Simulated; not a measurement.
A 64-atom cell of Ru on the Ti site in rock-salt TiC, charge 0, off equilibrium (a step of a relaxation). These are PBE, PAW (plane waves to 420 eV) values and carry that method's errors. 4×4×4 shifted k-points, no spin polarisation. The relaxation began from host sites. No random moves were made, so the site's symmetry is held.

```
64
Lattice="8.666 0.000 0.000 0.000 8.666 0.000 0.000 0.000 8.666" Properties=species:S:1:pos:R:3 pbc="T T T"
Ru     0.000     0.000     0.000
Ti     0.000     2.167     2.167
Ti     2.167     0.000     2.167
Ti     2.167     2.167     0.000
C      0.000     0.000     2.167
C      0.000     2.167     0.000
C      2.167     0.000     0.000
C      2.167     2.167     2.167
Ti     0.000     0.000     4.333
Ti     0.000     2.167     6.500
Ti     2.167     0.000     6.500
Ti     2.167     2.167     4.333
C      0.000     0.000     6.500
C      0.000     2.167     4.333
C      2.167     0.000     4.333
C      2.167     2.167     6.500
Ti     0.000     4.333     0.000
Ti     0.000     6.500     2.167
Ti     2.167     4.333     2.167
Ti     2.167     6.500     0.000
C      0.000     4.333     2.167
C      0.000     6.500     0.000
C      2.167     4.333     0.000
C      2.167     6.500     2.167
Ti     0.000     4.333     4.333
Ti     0.000     6.500     6.500
Ti     2.167     4.333     6.500
Ti     2.167     6.500     4.333
C      0.000     4.333     6.500
C      0.000     6.500     4.333
C      2.167     4.333     4.333
C      2.167     6.500     6.500
Ti     4.333     0.000     0.000
Ti     4.333     2.167     2.167
Ti     6.500     0.000     2.167
Ti     6.500     2.167     0.000
C      4.333     0.000     2.167
C      4.333     2.167     0.000
C      6.500     0.000     0.000
C      6.500     2.167     2.167
Ti     4.333     0.000     4.333
Ti     4.333     2.167     6.500
Ti     6.500     0.000     6.500
Ti     6.500     2.167     4.333
C      4.333     0.000     6.500
C      4.333     2.167     4.333
C      6.500     0.000     4.333
C      6.500     2.167     6.500
Ti     4.333     4.333     0.000
Ti     4.333     6.500     2.167
Ti     6.500     4.333     2.167
Ti     6.500     6.500     0.000
C      4.333     4.333     2.167
C      4.333     6.500     0.000
C      6.500     4.333     0.000
C      6.500     6.500     2.167
Ti     4.333     4.333     4.333
Ti     4.333     6.500     6.500
Ti     6.500     4.333     6.500
Ti     6.500     6.500     4.333
C      4.333     4.333     6.500
C      4.333     6.500     4.333
C      6.500     4.333     4.333
C      6.500     6.500     6.500
```

Question: Which atoms (counted from 1) feel the largest forces, and how much energy is released by the end of this relaxation?

Answer: 
```tsv
atom	Fx	Fy	Fz	size (eV/Å)
C8	-0.16	-0.16	-0.16	0.27
C16	-0.16	-0.16	0.16	0.27
C32	-0.16	0.16	0.16	0.27
C24	-0.16	0.16	-0.16	0.27
C56	0.16	0.16	-0.16	0.27
C64	0.16	0.16	0.16	0.27
C48	0.16	-0.16	0.16	0.27
C40	0.16	-0.16	-0.16	0.27
```
Relaxation lowers the energy by 0.031 eV.
